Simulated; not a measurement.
## Element substitutions in WSi2

The reference is WSi2 (space group I4/mmm, No. 139).

```
CELL_PARAMETERS angstrom
     -1.60130     1.60130     3.90786
      1.60130    -1.60130     3.90786
      1.60130     1.60130    -3.90786
ATOMIC_POSITIONS crystal
  W  0.00000 0.00000 0.00000
  Si 0.33453 0.33453 0.00000
  Si 0.66547 0.66547 0.00000
```

Each row replaces one element on all its sites; cell and atoms are relaxed.

Levels (PAW): PBEsol (420 eV, no SOC); r2SCAN (500 eV, no SOC); PBEsol+SOC (420 eV, spin-orbit coupling included).

Pressures by level, all at the geometries relaxed with PBEsol:

```json
[
 {"case": "base", "PBEsol": "0.0 GPa", "r2SCAN": "0.8 GPa", "PBEsol+SOC": "-0.1 GPa"},
 {"case": "Si → Mg", "PBEsol": "0.0 GPa", "r2SCAN": "1.4 GPa", "PBEsol+SOC": "0.1 GPa"},
 {"case": "W → Te", "PBEsol": "0.0 GPa", "r2SCAN": "1.6 GPa", "PBEsol+SOC": "0.2 GPa"}
]
```

Higher levels are single points at the geometry relaxed with the first level. Differences between runs with and without spin-orbit coupling are approximate. Swap products start from the parent's structure and symmetry; they can be hypothetical, and stability was not tested. Both relaxed to cells much longer along c than that of WSi2. All runs are without spin polarisation.
